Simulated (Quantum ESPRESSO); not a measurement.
## Habitual settings against a tight run: CrIrO4 (Cmmm, 6 atoms in the cell)

Self-consistent single point.

```
CrIrO4
1.0
    3.12008    -3.13663     0.00000
    3.12008     3.13663     0.00000
    0.00000     0.00000     3.03473
Cr Ir O
1 1 4
Direct
  0.00000   0.00000   0.50000
  0.50000   0.50000   0.00000
  0.80925   0.80925   0.00000
  0.19075   0.19075   0.00000
  0.69826   0.30174   0.50000
  0.30174   0.69826   0.50000
```
Moments meant for the start (each program seeds them in its own way; μB, in the order of the atoms Cr Ir O O O O): 3.0 1.0 0.0 0.0 0.0 0.0.

Method of the run: PBEsol+U, GBRV 1.5 ultrasoft (PBESOL) pseudopotentials (plane waves; Quantum ESPRESSO).

Base settings: ecutwfc = 50 Ry; ecutrho = 400 Ry; occupations = smearing; smearing = methfessel-paxton; degauss = 0.0036749 Ry; nspin = 2; K_POINTS = automatic 5 5 7 0 0 0; HUBBARD = ortho-atomic; U Cr-3d 3.7 eV; conv_thr = 1e-10 Ry; mixing_beta = 0.3.

Tight run (finer mesh or higher cutoff; not a proven limit): ecutwfc: 50 Ry → 70 Ry; ecutrho: 400 Ry → 560 Ry; conv_thr: 1e-10 Ry → 7.3e-11 Ry; K_POINTS: automatic 5 5 7 0 0 0 → automatic 7 7 10 0 0 0. It gave Fermi level (on the code's own zero) 12.47 eV; pressure 8.12 GPa; largest force (vector length) 1.037 eV/Å; size of the cell's spin moment 2.07 μB; site moments (μB, in the program's spheres or projections) Cr 2.23, Ir -0.24, O -0.12, O -0.12, O -0.05, O -0.05; Hubbard energy 2.154 eV.

Quick runs, as changes from the base:
- A: the base itself
- B: ecutwfc: 50 Ry → 25 Ry; ecutrho: 400 Ry → 200 Ry; K_POINTS: automatic 5 5 7 0 0 0 → automatic 4 4 4 0 0 0
- C: ecutwfc: 50 Ry → 40 Ry; ecutrho: 400 Ry → 320 Ry; conv_thr: 1e-10 Ry → 7.3e-06 Ry; K_POINTS: automatic 5 5 7 0 0 0 → automatic 2 2 2 0 0 0
- D: ecutwfc: 50 Ry → 40 Ry; ecutrho: 400 Ry → 320 Ry; pseudopotentials: {Cr: cr_pbesol_v1.5.uspp.F.UPF, Ir: ir_pbesol_v1.2.uspp.F.UPF, O: o_pbesol_v1.2.uspp.F.UPF} → {Cr: cr_lda_v1.5.uspp.F.UPF, Ir: ir_lda_v1.2.uspp.F.UPF, O: o_lda_v1.2.uspp.F.UPF}; K_POINTS: automatic 5 5 7 0 0 0 → automatic 6 6 6 1 1 1 [LDA (PZ)+U]

Dashes: pressure of C, not trusted under this conv_thr with d or f elements; energy of D, another energy zero.

† marks runs with another functional, U, potentials or spin treatment: their distance from the tight run is not a convergence error alone.

The count of work is k-points × plane waves × bands × iterations; it is no time. Core times come from one kind of shared machine and are given to one figure; runs under 30 s give none.

The starting cell comes from a database of computed structures (which also holds hypothetical and non-ambient phases and stackings), without a prior relaxation at this level. Its lattice was rescaled by a random factor within 2.5 % of one. With one Cr atom in the cell, the Cr moments can only be parallel to each other; the small Ir moment, started parallel to Cr's, ended opposite to it in the tight run. No other magnetic order was tried. With U or open f shells several self-consistent states can exist. In the base run, with a pressure of about 8 GPa the cell is away from its equilibrium volume at this level.

```tsv
run	energy less tight (meV/atom)	pressure less tight (GPa)	largest miss in a force vector (eV/Å)	count of work / tight	core time / tight (rough)
A	9.2	-0.42	0.048	0.23	0.2
B	811.7	-72.80	0.135	0.047	0.06
C	-29.4	–	0.906	0.019	0.05
D†	–	-7.55	0.126	0.16	0.2
```

Among the runs at the tight run's level, the energy misses run from 9.2 to 811.7 meV/atom.

Left out of this page: 2 runs of the series outside the window shown, repeating another row's setting, or not comparable.
